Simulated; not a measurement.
A one-dimensional Re body, 11 atoms a period, stretched and compressed along its axis from its relaxed period of 9.406 Å, atoms relaxed at each length.

```
CELL_PARAMETERS angstrom
     14.00000     0.00000     0.00000
      0.00000    14.00000     0.00000
      0.00000     0.00000     9.40561
ATOMIC_POSITIONS crystal
  Re 0.58927 0.50000 0.00000
  Re 0.43817 0.56900 0.09091
  Re 0.48497 0.40964 0.18182
  Re 0.57478 0.54938 0.27272
  Re 0.41039 0.52575 0.36364
  Re 0.53593 0.41696 0.45454
  Re 0.53593 0.58304 0.54546
  Re 0.41039 0.47425 0.63636
  Re 0.57478 0.45062 0.72728
  Re 0.48497 0.59036 0.81818
  Re 0.43817 0.43100 0.90909
```

All values below come from PBE (plane waves to 420 eV, PAW). Mesh 1×1×8, the only one run. The axial force barely grows between -1.5 and -3.0 %, and the energy rises by more there than the forces at the two ends account for. Both may hang on this coarse mesh, as bands cross the Fermi level. No spin polarisation, so a magnetic state wasn't tested. Periodic along z alone, with about 11 Å of vacuum beside it. A hypothetical model. It keeps the symmetry and period of its start, so it need not be a minimum against all distortions. Pairing along the axis, which can open a gap, is among the distortions not tried. Values not marked SOC lack spin–orbit coupling. Buckling under compression is shut out by symmetry and the short period. Energies are free energies at a Fermi–Dirac width of 0.05 eV, from the unstrained cell.

```tsv
strain (%)	energy (meV a period)	axial force (nN)
-3.0	+132	-1.00
-1.5	+38	-0.86
0.0	0	-0.01
+1.5	+41	+0.90
+3.0	…	…
+6.0	+576	+3.08
```

Q: Fill in the missing entries.

A: 
- +3.0, energy (meV a period): +157
- +3.0, axial force (nN): +1.70
